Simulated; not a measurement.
# ZrS2 under a change: strain tensor (xx, yy, zz, yz, xz, xy) = (+1.59, +0.10, −0.96, −0.53, −0.08, −0.03) %

The reference is ZrS2 in the CdI2 type structure (space group P-3m1, No. 164; a = 3.5781 Å, c = 5.5398 Å; layered, stacked along the Cartesian z axis). Axes: x lies along a and z along c of the hexagonal cell.

One thing is altered: the symmetric strain tensor [0.0159 -0.0003 -0.0007; -0.0003 0.0010 -0.0052; -0.0007 -0.0052 -0.0096], atoms relaxed at fixed cell.

The values are results of Kohn–Sham DFT with the PBEsol-D3(BJ) functional, run with PAW and 420 eV plane waves, scalar-relativistic without spin-orbit coupling, not measurements. Γ-centred 11×11×6 mesh, Fermi–Dirac width 0.05 eV.

The volume per atom grows by 0.15 Å³ to 20.62 Å³ and the space group goes from P-3m1 (No. 164) to P-1 (No. 2). The shortest interatomic distance falls by 0.003 Å to 2.531 Å and the energy increases by 2.8 meV/atom. The pressure (mean of the normal stresses, compression positive) goes from zero to -0.68 GPa and the band gap goes up by 0.01 eV (0.29 eV → 0.30 eV). The gap character is indirect, Γ → V and the smallest direct gap decreases by 0.15 eV, from 1.22 eV to 1.07 eV. The hole mass changes from 0.17 mₑ along c, 2.1 mₑ across (at Γ) to 1.8 mₑ along x, 1.5 mₑ along y, 0.18 mₑ along z (at Γ) and the valence-band top at Γ (three highest levels, from the VBM) goes from 0.00, -0.35, -0.35 eV to 0.00, -0.40, -0.52 eV. The valley order (the lowest conduction-band minima on the path, energy above the VBM, named in the base's zone) comes out as L (1/2, 1/2, 1/2) 0.30 eV; L (1/2, 0, 1/2) 0.31 eV; L (0, 1/2, 1/2) 0.34 eV; M (0, 1/2, 0) 0.49 eV and the largest internal atomic displacement is 0.022 Å. The stress (xx, yy, zz, yz, xz, xy; compression positive) is (-2.17, -0.38, 0.50, 0.29, 0.03, 0.02) GPa.

Final structure:

```
CELL_PARAMETERS angstrom
      3.63496    -0.00089    -0.00268
     -1.81825     3.10224    -0.01493
     -0.00415    -0.02908     5.48664
ATOMIC_POSITIONS crystal
  Zr 0.00000 0.00000 0.00000
  S  0.33736 0.67375 0.26423
  S  0.66264 0.32625 0.73577
```

Cost of the whole job for the changed cell (relaxation, final SCF and bands): roughly 110 core-seconds.

Effective masses come from finite differences of ±0.01 Å⁻¹. Whether these cells are dynamically stable was not tested. A zero or small gap of ZrS2 can be the functional's error rather than a property of the material. Labels are those of the standard path for the cell's own space group.
